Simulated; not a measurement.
A geometry from early in the relaxation of C on the 1x1 (111) surface of fcc Cu, one in a 2x2 cell, started at the site 'hollow Cu-Cu-Cu over Cu at depth 4.1 Å'.

```xyz
17
Lattice="5.1336 0.0000 0.0000 -2.5668 4.4458 0.0000 0.0000 0.0000 25.5000" Properties=species:S:1:pos:R:3 pbc="T T T"
Cu     0.0000     1.4819     9.6433
Cu    -1.2834     3.7048     9.6433
Cu     2.5668     1.4819     9.6433
Cu     1.2834     3.7048     9.6433
Cu     1.2834     0.7410    11.7147
Cu     0.0000     2.9639    11.7147
Cu     3.8502     0.7410    11.7147
Cu     2.5668     2.9639    11.7147
Cu     0.0000     0.0000    13.7853
Cu    -1.2834     2.2229    13.7853
Cu     2.5668     0.0000    13.7853
Cu     1.2834     2.2229    13.7853
Cu     0.0000     1.4819    15.8567
Cu    -1.2834     3.7048    15.8567
Cu     2.5668     1.4819    15.8567
Cu     1.2834     3.7048    15.8567
C      1.2834     0.7410    17.3967
```

Model: 17-atom slab, 6.2 Å thick at the start under the adsorbate (thin: gaps and levels are the slab's own), 6x6x1 mesh, Fermi-Dirac 0.1 eV, dipole correction, one frame; symmetry of the start imposed; spin-polarised, no spin-orbit, no U, no dispersion correction.

Problem. Which of the free atoms feel forces over three tenths of the largest with PBE, and what are they? Held atoms (counted from 1): 1, 2, 3, 4, 5, 6, 7, 8.

Solution. 

| atom | Fx (eV/Å) | Fy | Fz |
|---|---|---|---|
| C17 | 0.00 | 0.00 | -3.43 |
| Cu13 | 0.49 | -0.28 | 1.13 |
| Cu14 | 0.00 | 0.57 | 1.13 |
| Cu15 | -0.49 | -0.28 | 1.13 |
